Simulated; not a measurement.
## PBE against r2SCAN: Sr3SbN, pressure −1 GPa

Start from Sr3SbN in the anti-perovskite structure (space group Pm-3m, No. 221; a = 5.2070 Å; a cell from a computed database, its experimental status unchecked).

(Cell as relaxed with PBE.)

Levels (PAW, earlier PAW set): PBE (420 eV, scalar-relativistic without spin-orbit coupling); r2SCAN (500 eV, no spin-orbit coupling).

Each level relaxes its own structure.

```tsv
base	PBE	r2SCAN
volume per atom	28.24 Å³	27.90 Å³
lattice parameter a	5.207 Å	5.186 Å
band gap	0.29 eV	0.57 eV
```

The change: hydrostatic tension (pressure −1 GPa).

| quantity | PBE | r2SCAN |
|---|---|---|
| shift of the gap caused by the change | +0.04 eV | +0.04 eV |
| mean gap deformation potential ΔEg/Δln V | +1.8 eV | +2.0 eV |
| hole mass (degenerate bands, along [100]) | 0.096, 0.45, 0.45 mₑ (at Γ) | 0.15, 0.51, 0.51 mₑ (at Γ) |

The two agree on the shift of the gap caused by the change. Neither level is exact; r2SCAN is the comparison here, not a measurement.

Spin-orbit coupling, missing from the scalar runs, can matter with Sb. Load acts through the strain it causes; cell and atoms are relaxed under it. Masses are band curvatures over ±0.01 Å⁻¹ around the edge. Stability against distortions was not tested. The zero or small gap of Sr3SbN can change with the level of theory.
